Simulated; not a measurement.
A run of Na (P = −2 GPa) with PBE (PAW; 420 eV plane waves; no spin-orbit coupling).

Input:
```yaml
crystal:
  lattice:
    - [-2.2273049744, 2.2273049744, 2.2273049744]
    - [2.2273049744, -2.2273049744, 2.2273049744]
    - [2.2273049744, 2.2273049744, -2.2273049744]
  atoms:
    - { symbol: Na, position: [0, 0, 0] }
basis: { ecutwfc: 420, ecutrho_ratio: 4, xc_grid: 2, fft_grid_basis: typed }
kpoints: { mp_grid: { grid: [16, 16, 16] } }
hamiltonian:
  xc: pbe
  dispersion: none
  pseudopotentials: { kind: paw }
scf: { occupations: { method: fermi_dirac, width: 0.05 } }
relax: { f_tol: 0.01, max_steps: 60, cell: { stress_tol: 0.02, p_target: -2.0 } }
output: { forces: true, stress: true }
checkpoint: { write: state.ck, write_every: 1000 }
```

Last progress lines:
```
SCF iter   3: F=—  HF=-1484.742126 eV  |F-HF|=—  |Δ(HF+E_count)|=   1.88e-4  Δρ=1.41e-5  dr2=9.87e-7  ethr=2.51e-6  ⟨swp⟩=2.0  Hψ=1885  notcnv=0
SCF iter   4: F=—  HF=-1484.742490 eV  |F-HF|=—  |Δ(HF+E_count)|=   3.64e-4  Δρ=1.37e-6  dr2=2.10e-7  ethr=1.11e-9  ⟨swp⟩=5.0  Hψ=4064  notcnv=0
SCF iter   5: F=-1484.742490 eV  HF=-1484.742490 eV  |F-HF|=1.89e-9  |Δ(HF+E_count)|=   1.49e-8  Δρ=7.46e-7  dr2=1.82e-8  ethr=1.11e-9  ⟨swp⟩=4.0  Hψ=3480  notcnv=0
SCF iter   1: F=—  HF=-1484.588871 eV  |F-HF|=—  |Δ(HF+E_count)|=         —  Δρ=3.33e-4  dr2=3.91e-4  ethr=4.79e-6  ⟨swp⟩=2.3  Hψ=12633  notcnv=0
SCF iter   2: F=—  HF=-1484.588702 eV  |F-HF|=—  |Δ(HF+E_count)|=   1.69e-4  Δρ=2.20e-4  dr2=3.15e-4  ethr=4.34e-6  ⟨swp⟩=2.0  Hψ=2030  notcnv=0
SCF iter   3: F=—  HF=-1484.588440 eV  |F-HF|=—  |Δ(HF+E_count)|=   2.62e-4  Δρ=1.46e-5  dr2=1.14e-6  ethr=3.50e-6  ⟨swp⟩=2.0  Hψ=1885  notcnv=0
SCF iter   4: F=—  HF=-1484.588848 eV  |F-HF|=—  |Δ(HF+E_count)|=   4.07e-4  Δρ=1.48e-6  dr2=2.61e-7  ethr=1.27e-8  ⟨swp⟩=2.0  Hψ=2030  notcnv=0
SCF iter   5: F=—  HF=-1484.588848 eV  |F-HF|=—  |Δ(HF+E_count)|=   2.18e-8  Δρ=5.76e-7  dr2=2.21e-8  ethr=2.90e-9  ⟨swp⟩=2.0  Hψ=1450  notcnv=0
SCF iter   6: F=—  HF=-1484.588848 eV  |F-HF|=—  |Δ(HF+E_count)|=   3.44e-9  Δρ=7.17e-8  dr2=4.19e-11  ethr=2.46e-10  ⟨swp⟩=2.0  Hψ=1450  notcnv=0
SCF iter   7: F=-1484.588848 eV  HF=-1484.588848 eV  |F-HF|=5.23e-12  |Δ(HF+E_count)|=  2.66e-10  Δρ=6.00e-9  dr2=7.21e-13  ethr=1.00e-12  ⟨swp⟩=4.6  Hψ=5407  notcnv=0
```

**Question.** How did this run end?

**Answer.** The run did not converge; its last values are not results. The program's message: variable-cell relaxation did not converge after 60 `relax_step` rows, as none of its last 4 fresh-basis SCF(s) at a relaxed cell met both thresholds with a finite energy. The last misses `relax.cell.stress_tol`: largest allowed force component 0.00e0 eV/Å (`relax.f_tol` 1.00e-2 eV/Å), stress off the target 1.99 GPa (`relax.cell.stress_tol` 0.02 GPa). The force on the single atom is zero by symmetry, so only the stress tells of the failure: under this tension the cell swelled from 44 to 1504 Å³ per atom, and the crystal came apart instead of settling at a stretched volume. No energy, gap or geometry from it is taken as a result.
